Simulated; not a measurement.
We consider Ti4AlN3 (P6₃/mmc, No. 194), described by r²SCAN-D4 (plane waves, PAW).

Numerical settings: plane-wave cutoff 560 eV, 24×24×4 k mesh (along the axes of the cell as run), Fermi–Dirac smearing 0.05 eV, no spin polarisation, scalar-relativistic PAW data made under PBE.

Properties against volume:

Shape and atoms are relaxed at each volume.

```
V (Å³/atom)  P (GPa)   c (Å)  a (Å)
-----------  -------  ------  -----
10.711          9.57  22.998  2.933
10.934          4.53  23.168  2.953
11.158         -0.01  23.338  2.972
11.381         -4.08  23.507  2.991
11.604         -7.74  23.677  3.009
```

Note: the run has no spin polarisation, so it can have missed a magnetic state; the bulk modulus comes from volumes at which shape and atoms were relaxed.
